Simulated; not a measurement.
Input for TiS2 alone, frozen as in the stack (TiS2 octahedral (1T)):

Input:
```yaml
crystal:
  lattice:
    - [3.371984319, 0.0, 0.0]
    - [-1.68599216, 2.920224082, 0.0]
    - [0.0, 0.0, 26.82]
  atoms:
    - { symbol: S, position: [0.666666667, 0.333333333, 0.550670123] }
    - { symbol: Ti, position: [0.0, 0.0, 0.603713236] }
    - { symbol: S, position: [0.333333333, 0.666666667, 0.657114007] }
  symmetry: { detect: true }
basis:
  ecutwfc: 500
  ecutrho_ratio: 4
  xc_grid: 4
kpoints:
  mp_grid: { grid: [15, 15, 1] }
hamiltonian:
  xc: r2scan
  dispersion: none
  pseudopotentials: { kind: paw }
scf:
  n_extra_bands: 13
  occupations: { method: fermi_dirac, width: 0.05 }
  convergence: { dr2_threshold: 0.000000001 }
output:
  eigenvalues: true
efield:
  axis: 3
  dipole_correction: true
```

The numbers are results of r2SCAN (plane waves to 500 eV, PAW), not measurements. No spin–orbit coupling; the runs are not spin-polarised. Its k-point mesh 15×15×1, Fermi–Dirac width 0.05 eV. A dipole correction is on.

**Question.** What does the end of the output print (band table and long remarks left out, numbers rounded to eight decimals)?

**Answer.** 
```
SCF converged after 13 iterations
an eigenvalue changed by more than its tolerance at an iteration that met the thresholds in force, so the SCF went on 2 times, its first undamped step at …
Free energy (F): -4320.437052 eV
Harris-Foulkes:  -4320.437052 eV  (|F-HF|=1.03e-10)
Internal energy: -4320.435255 eV  (E = F + TS)
E sigma→0 (E₀):  -4320.436154 eV
Entropy (-TS):   -0.001797 eV (-0.599 meV/atom)
Fermi energy:    -2.935042 eV
Dipole field:    D = -0.001038 V/Å  (p = -0.001515 e·Å, saw-weighted, corrected)
Work function:   Φ+ = 5.9133 eV   Φ− = 5.8855 eV
Levels:          The Fermi level and band energies are counted from a zero that moves with the ramp; work functions are not
--- Per-component energies (eV) ---
  E_band       = -492.005343
  E_kinetic    = 485.851466
  E_local      = -18434.769481  (includes V_loc(G=0)·N_el)
  E_nonlocal   = 61.440180
  E_hartree    = 8944.222233
  E_xc         = -277.519841
  E_vxc        = -323.454124  (∫ρ·V_xc dr)
  E_paw        = -2274.226859  (= ΣΔE_a)
  E_vpaw       = -187.763067  (= ΣTr[D̂ρ^β])
  E_aug_tail   = 0.000093  (compensation charges beyond the density's cutoff)
  E_vtau       = 18.244371  (kinetic-family band-sum trace: ∫τ·v_τ [+ j·A + Jᵃ·Aᵃ] dr)
  E_efield     = 0.000001  (sawtooth field / dipole correction)
  E_vefield    = -0.000058  (∫n·V_field dr)
  E_ewald      = 7175.039944
  E_core_change = -0.472991  (= ΣΔE_core)
  E_smearing   = -0.001797  (= −TS)
  E_closure    = 0.000000  (closes the sum)
  Σ components = -4320.437052   (vs F -4320.437052, Δ=0.00e0)
```

Cost: around 50 core-seconds (rough).
